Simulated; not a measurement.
Base system: FeS2 (space group Pa-3, No. 205; a = 5.404 Å; non-magnetic).

All numbers come from r2SCAN (plane waves to 500 eV, PAW, no spin-orbit coupling), earlier PAW set.

Base values:

* **Lattice parameter a**: 5.404 Å

One thing is altered: cell and atoms relaxed at a pressure of 3 GPa.

Problem. How does this affect the lattice parameter a?

Solution. The lattice parameter a shrinks by 0.033 Å, from 5.404 Å to 5.371 Å.

Load acts through the strain it causes; cell and atoms are relaxed under it. No phonon test of stability was made. Starting moments died away, wholly or in part, for the base; another magnetic solution may exist. All final runs are without spin polarisation.

The program is a code for electronic structure.
